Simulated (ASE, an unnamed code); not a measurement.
A thermal frame of CoSi2 (fluorite type), cell Co32Si64, begun in the crystal structure [in the CHGNet run: it stayed crystalline; mean temperature 300 K (target 300 K); density 4.91 g/cm³], from MD with the machine-learned potential CHGNet 0.3.0 in ASE at 300 K. The numbers are results of LDA (plane waves, PAW; the unnamed code), not measurements.

```yaml
plane_wave_cutoff: 420 eV
k-points: one point, (1/4, 1/4, 1/4)
Fermi-Dirac width: 0.086 eV
spin: not polarised; no spin-orbit coupling
```

A check of the k-sampling: on the last frame of the same run a denser mesh moved the PBE forces by 0.032 eV/Å rms, the static pressure by -0.09 GPa and the free energy by 2 meV/atom. Warnings of the run: pseudo functional mismatch. CHGNet's forces on these frames are only 0.47 times the DFT ones, so the atoms are displaced more than DFT's own dynamics would at this temperature.

```xyz
96
Lattice="10.7598 0.0000 0.0000 0.0000 10.7598 0.0000 0.0000 0.0000 10.7598" Properties=species:S:1:pos:R:3 pbc="T T T"
Co     0.0064     0.0206     0.2904
Si     1.4407     4.0420     4.1151
Si     1.4324     1.2522     4.2036
Co     0.1866     2.6250     2.9892
Si     1.5265     1.4325     1.4973
Si     1.4013     4.0343     1.5875
Co     2.7522     0.0585     2.8563
Si     4.0916     4.1027     1.2949
Si     4.2210     1.2882     1.3368
Co     2.6140     2.7359     0.1321
Si     4.0238     1.3249     4.3225
Si     3.9693     3.8523     4.1590
Co     0.0939    -0.0141     5.4356
Si     1.3953     4.0363     9.4872
Si     1.3336     1.4263     9.4965
Co    -0.0256     2.6638     8.1632
Si     1.2531     1.2906     6.9115
Si     1.3255     4.0621     6.8270
Co     2.5375     0.0606     8.2760
Si     4.1514     3.8323     6.8204
Si     4.0201     1.3387     6.9595
Co     2.6128     2.6520     5.5863
Si     4.1376     1.2892     9.7192
Si     3.9337     3.9858     9.5017
Co     0.0610     5.2633     0.0325
Si     1.4083     9.2241     4.1158
Si     1.4698     6.7534     4.1532
Co    -0.0678     8.1255     2.7482
Si     1.2544     6.5870     1.5579
Si     1.5483     9.3699     1.5687
Co     2.8725     5.3292     2.8199
Si     4.0630     9.4814     1.4497
Si     4.0712     6.7075     1.5223
Co     2.6743     8.0243     0.0109
Si     4.1328     6.6913     4.1067
Si     4.0375     9.5104     4.2442
Co     0.0323     5.4807     5.4457
Si     1.3222     9.4589     9.5924
Si     1.2437     6.8994     9.6008
Co     0.0012     8.0779     8.2022
Si     1.4513     6.6987     6.8415
Si     1.5778     9.5191     6.7727
Co     2.7963     5.3604     8.1090
Si     4.1407     9.3794     6.9774
Si     4.1517     6.6452     6.5726
Co     2.7816     8.1116     5.5148
Si     3.9877     6.6581     9.5414
Si     4.1241     9.3769     9.5095
Co     5.5161    -0.1107     0.0153
Si     6.8514     4.1542     4.1046
Si     6.7115     1.1559     4.1725
Co     5.5062     2.5731     2.8165
Si     6.7539     1.5029     1.3894
Si     6.7093     4.1088     1.5502
Co     8.1819     0.0575     2.5842
Si     9.5801     4.0459     1.5076
Si     9.6540     1.3647     1.5467
Co     8.2482     2.6617     0.2383
Si     9.5032     1.3093     4.2420
Si     9.5306     4.0868     3.9573
Co     5.5061     0.1062     5.6682
Si     6.7839     3.9840     9.6852
Si     6.9414     1.2442     9.4582
Co     5.4548     2.8098     8.3049
Si     6.7785     1.4535     6.8817
Si     6.8455     3.9353     6.6851
Co     8.1007    -0.1204     8.0770
Si     9.4950     4.0475     6.7969
Si     9.4553     1.2742     6.7558
Co     8.1040     2.6904     5.3291
Si     9.3250     1.2160     9.5464
Si     9.4250     4.0533     9.4384
Co     5.5132     5.4422     0.2055
Si     6.7147     9.5139     4.2370
Si     6.7791     6.7427     4.1223
Co     5.2748     8.2436     2.8265
Si     6.6595     6.7911     1.5423
Si     6.7975     9.2884     1.5550
Co     8.1862     5.3946     2.7752
Si     9.3880     9.3314     1.4624
Si     9.4894     6.6628     1.3021
Co     8.2132     8.0441     0.0571
Si     9.5151     6.7508     4.1191
Si     9.3072     9.4010     4.1609
Co     5.3784     5.2815     5.4232
Si     7.1214     9.4633     9.4576
Si     6.7630     6.7228     9.6532
Co     5.4465     8.0281     8.1213
Si     6.7553     6.4824     6.8813
Si     6.8600     9.2107     6.8340
Co     8.2193     5.2299     8.0654
Si     9.5593     9.3069     6.8758
Si     9.5415     6.6569     6.8686
Co     8.0800     7.8420     5.6744
Si     9.4731     6.7526     9.4951
Si     9.5604     9.4838     9.7139
```

Problem. Give the forces on all atoms (eV/Å), the static pressure (no kinetic part).

Solution. 
| atom | Fx Fy Fz |
|---|---|
| Co1 | 1.099 -0.304 -0.892 |
| Si2 | 0.055 0.366 1.193 |
| Si3 | 0.068 0.157 0.089 |
| Co4 | -0.489 0.580 -1.026 |
| Si5 | -1.006 -0.923 0.299 |
| Si6 | 0.066 -0.291 -0.856 |
| Co7 | 0.793 -0.645 -0.354 |
| Si8 | -0.141 -0.679 1.107 |
| Si9 | -0.803 0.336 1.497 |
| Co10 | 1.536 -0.202 -0.208 |
| Si11 | 0.488 0.115 -0.553 |
| Si12 | 1.002 0.487 -0.091 |
| Co13 | -0.503 -1.368 0.439 |
| Si14 | -0.308 0.017 -0.516 |
| Si15 | -0.386 -0.108 0.967 |
| Co16 | -0.493 -0.115 0.030 |
| Si17 | 0.461 0.341 -0.656 |
| Si18 | 0.104 -0.079 0.134 |
| Co19 | 2.100 -0.396 0.166 |
| Si20 | -0.455 1.456 -0.117 |
| Si21 | 0.123 -0.188 0.161 |
| Co22 | 0.423 -0.105 0.090 |
| Si23 | -0.546 0.558 -1.981 |
| Si24 | 0.910 0.503 0.203 |
| Co25 | 0.112 0.865 0.725 |
| Si26 | -0.377 1.661 0.153 |
| Si27 | -0.237 -0.530 0.083 |
| Co28 | 0.958 -1.012 0.426 |
| Si29 | 0.980 0.830 -0.683 |
| Si30 | -1.018 0.302 -0.907 |
| Co31 | -1.457 0.161 -0.125 |
| Si32 | 0.057 -0.314 -0.471 |
| Si33 | -0.163 0.738 -0.676 |
| Co34 | 0.550 0.411 1.584 |
| Si35 | -0.083 0.274 0.025 |
| Si36 | 0.353 -0.085 0.097 |
| Co37 | 0.753 -0.874 -0.225 |
| Si38 | 0.227 0.059 0.127 |
| Si39 | 0.619 -1.696 -0.449 |
| Co40 | 0.997 0.244 0.126 |
| Si41 | -0.361 0.426 0.123 |
| Si42 | -1.369 -0.740 0.256 |
| Co43 | -0.225 -0.033 -0.231 |
| Si44 | -0.319 0.519 -0.803 |
| Si45 | -0.474 0.447 2.052 |
| Co46 | 0.251 -0.364 -0.236 |
| Si47 | 0.624 0.160 -0.060 |
| Si48 | -0.314 -0.312 0.017 |
| Co49 | 0.494 0.240 0.403 |
| Si50 | -0.484 -0.966 -0.103 |
| Si51 | 0.754 1.776 -0.579 |
| Co52 | -1.027 0.720 0.241 |
| Si53 | 0.539 -1.421 -0.029 |
| Si54 | 0.756 -0.644 -0.248 |
| Co55 | -0.948 -0.345 1.948 |
| Si56 | -0.557 -0.519 -0.507 |
| Si57 | -0.604 0.874 0.323 |
| Co58 | -0.440 0.345 -0.785 |
| Si59 | -0.302 0.001 -1.200 |
| Si60 | -0.094 -0.269 1.807 |
| Co61 | -0.907 -1.231 0.097 |
| Si62 | 0.384 0.369 -0.358 |
| Si63 | -1.573 0.925 0.671 |
| Co64 | 0.359 -1.462 -0.144 |
| Si65 | 0.309 -0.296 -0.011 |
| Si66 | -0.442 0.617 0.826 |
| Co67 | 1.614 1.641 -0.918 |
| Si68 | 0.274 -0.681 -1.086 |
| Si69 | -0.135 0.369 0.270 |
| Co70 | 0.421 -0.312 0.418 |
| Si71 | 1.801 0.973 0.101 |
| Si72 | 0.418 -0.511 0.980 |
| Co73 | -0.889 -0.212 -0.461 |
| Si74 | 0.189 -1.135 -0.297 |
| Si75 | -0.162 -0.204 0.305 |
| Co76 | 1.244 -1.037 0.731 |
| Si77 | 0.965 0.101 -0.121 |
| Si78 | -0.003 1.027 -1.078 |
| Co79 | -0.454 0.990 -0.517 |
| Si80 | 0.407 0.419 0.021 |
| Si81 | -0.245 0.040 0.854 |
| Co82 | -0.966 -0.183 0.621 |
| Si83 | -0.481 0.034 0.045 |
| Si84 | 0.698 -0.128 0.156 |
| Co85 | 0.450 -0.579 -0.320 |
| Si86 | -2.995 -1.624 1.253 |
| Si87 | 0.112 0.049 -1.278 |
| Co88 | 0.101 -0.947 0.821 |
| Si89 | -0.250 0.668 -0.008 |
| Si90 | -0.660 0.851 0.354 |
| Co91 | -1.398 0.868 1.164 |
| Si92 | -0.643 0.501 -0.797 |
| Si93 | -0.182 0.225 0.185 |
| Co94 | 0.467 1.081 -2.098 |
| Si95 | -0.251 -0.902 -0.309 |
| Si96 | 0.157 -0.742 -1.397 |
- static pressure (no kinetic part) = -7.48 GPa
